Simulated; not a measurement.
Antifluorite Na2O, treated with LDA (PAW).

Settings: plane-wave cutoff 520 eV, 10×10×10 k mesh, Fermi–Dirac smearing 0.01 eV, scalar-relativistic PAW data made under PBE.

Response to compression and expansion:

```
V (Å³/atom)  P (GPa)  direct gap at Γ (eV)  smallest gap on the k mesh (eV)
-----------  -------  --------------------  -------------------------------
12.367          4.06                 2.470                            2.454
12.630          2.56                 2.377                            2.364
12.893          1.21                 2.289                            2.278
13.157          0.01                 2.204                            2.195
13.420         -1.08                 2.124                            2.115
13.683         -2.05                 2.046                            2.039
13.946         -2.92                 1.972                            1.966
```

A straight line through the gaps at Γ against ln V gives a volume deformation potential dE_g(Γ)/d ln V of -4.1 eV: the gap at Γ widens under compression.
